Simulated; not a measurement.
Start from MoTe$_{2}$ (space group P6_3/mmc, No. 194; a = 3.434 Å, c = 13.329 Å; layered, stacked along the Cartesian z axis). Axes: x lies along a and z along c of the hexagonal cell.

The values are results of DFT with PBEsol-D3(BJ), PAW potentials and a 420 eV plane-wave cutoff, scalar-relativistic without spin-orbit coupling, not measurements.

Base values:

```
Item                    Value
-------------------  --------
Smallest direct gap   0.79 eV
Band gap              0.33 eV
Pressure             0.0 kbar
```

One thing is altered: uniaxial strain ε_xx = −1.80 %, all other strain components held at zero; the atoms relax in the strained cell.

### Question
Estimate the effect on the smallest direct gap, band gap, pressure, largest internal atomic displacement and energy relative to the base.

### Answer
The smallest direct gap drops by 0.09 eV (0.79 eV → 0.70 eV); the band gap drops by 0.06 eV to 0.27 eV; the pressure (mean of the normal stresses, compression positive) goes from zero to 13.8 kbar; the largest internal atomic displacement comes out as 0.013 Å; the energy rises by 3.8 meV/atom.

With Te present, leaving out spin-orbit coupling can change the band edges. No phonon test of stability was made. A zero or small gap of MoTe2 under uniaxial strain ε_xx = −1.80 % can be the functional's error rather than a property of the material.
